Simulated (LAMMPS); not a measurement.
Consider Ni (fcc), 864 atoms, at 200 K and 0 GPa, heated as the crystal in molecular dynamics.

Method: classical MD, pair style meam, file MoCoNiVFeAlCr_2nn.meam, run in LAMMPS.

```json
{
 "state_found": "crystal; no diffusion seen in 30 ps",
 "density": "8.8639 ± 0.0001 g/cm³",
 "volume_per_atom": "10.9955 ± 0.0001 Å³/atom",
 "enthalpy_per_atom": "-4.3982 ± 0.0001 eV/atom",
 "first peak of g(r)": "2.50 Å, height 11.8",
 "coordination_number": "12.0 (counted to 3.02 Å)",
 "mean frequency of the vibrational (phonon) density of states": "6.7 THz",
 "cost": "around 17 core-minutes (rough)"
}
```

Potential: file MoCoNiVFeAlCr_2nn.meam of the LAMMPS distribution; its header cites Wang, J., Kwon, H., Kim, H.S. et al. A neural network model for high entropy alloy design. npj Comput Mater 9, 60 (2023).

States go by the mean squared displacement: a species diffuses where it passes 1.5 Å², still rises and gives D over 1e-6 cm²/s; a crystal has left its structure where atoms lie 0.35 Å off their sites on average or a cubic box changes its shape by 3 %, or the axial ratios of another lie 8 % off the starting cell's, which the potential's own relaxation can also do.

Errors shown are sampling errors alone. The 864-atom box admits only a few long-wavelength vibrations, so the separate low-frequency bumps in the density of states (near 1.7, 2.4 and 3.7 THz) come from the box size; in a large crystal it rises smoothly there. Some of the finer peaks at higher frequencies may come from the box size too. The spectrum is resolved to about 0.5 THz.

| frequency (THz) | vibrational (phonon) density of states (1/THz) |
|---|---|
| 0.7670 | 0.0001 |
| 1.003 | 0.0001 |
| 1.240 | 0.0007 |
| 1.476 | 0.0096 |
| 1.712 | 0.0193 |
| 1.948 | 0.0142 |
| 2.184 | 0.0134 |
| 2.420 | 0.0215 |
| 2.656 | 0.0160 |
| 2.892 | 0.0117 |
| 3.128 | 0.0257 |
| 3.365 | 0.0481 |
| 3.601 | 0.0624 |
| 3.837 | 0.0592 |
| 4.073 | 0.0444 |
| 4.309 | 0.0480 |
| 4.545 | 0.1017 |
| 4.781 | 0.1603 |
| 5.017 | 0.1585 |
| 5.253 | 0.1435 |
| 5.490 | 0.1981 |
| 5.726 | 0.2420 |
| 5.962 | 0.2117 |
| 6.198 | 0.2148 |
| 6.434 | 0.2430 |
| 6.670 | 0.2103 |
| 6.906 | 0.1663 |
| 7.142 | 0.1531 |
| 7.378 | 0.1607 |
| 7.615 | 0.1596 |
| 7.851 | 0.1435 |
| 8.087 | 0.1535 |
| 8.323 | 0.1832 |
| 8.559 | 0.2090 |
| 8.795 | 0.2292 |
| 9.031 | 0.1980 |
| 9.267 | 0.1134 |
| 9.504 | 0.0426 |
| 9.740 | 0.0123 |
| 9.976 | 0.0045 |
| 10.21 | 0.0030 |
| 10.45 | 0.0024 |
| 10.68 | 0.0021 |
| 10.92 | 0.0017 |
| 11.16 | 0.0016 |
| 11.39 | 0.0015 |
| 11.63 | 0.0013 |

```tsv
r (Å)	g(r)
2.220	0.000
2.260	0.001
2.300	0.016
2.340	0.208
2.380	1.43
2.420	5.14
2.460	10.0
2.500	11.8
2.540	8.45
2.580	3.78
2.620	1.07
2.660	0.210
2.700	0.029
2.740	0.001
2.780	0.000
2.820	0.000
2.860	0.000
2.900	0.000
2.940	0.000
2.980	0.000
3.020	0.000
3.060	0.000
3.100	0.000
3.140	0.000
3.180	0.000
3.220	0.000
3.260	0.001
3.300	0.006
3.340	0.035
3.380	0.190
3.420	0.642
3.460	1.50
3.500	2.34
3.540	2.54
3.580	1.88
3.620	0.964
3.660	0.349
3.700	0.081
3.740	0.011
3.780	0.002
3.820	0.000
3.860	0.000
3.900	0.000
3.940	0.000
3.980	0.000
4.020	0.000
4.060	0.002
4.100	0.017
4.140	0.119
4.180	0.601
4.220	1.98
4.260	4.34
4.300	6.60
4.340	6.73
4.380	4.65
4.420	2.18
4.460	0.695
4.500	0.160
4.540	0.026
4.580	0.003
4.620	0.000
4.660	0.000
4.700	0.000
4.740	0.000
4.780	0.009
4.820	0.067
4.860	0.318
4.900	0.960
4.940	1.92
4.980	2.59
5.020	2.37
5.060	1.45
5.100	0.608
5.140	0.195
5.180	0.036
5.220	0.006
5.260	0.001
5.300	0.001
5.340	0.007
5.380	0.052
5.420	0.230
5.460	0.806
5.500	1.97
5.540	3.31
5.580	4.02
5.620	3.35
5.660	1.99
5.700	0.821
5.740	0.241
5.780	0.049
5.820	0.005
5.860	0.002
5.900	0.006
5.940	0.035
5.980	0.145
6.020	0.420
6.060	0.811
6.100	1.12
6.140	1.04
6.180	0.672
6.220	0.305
6.260	0.095
```
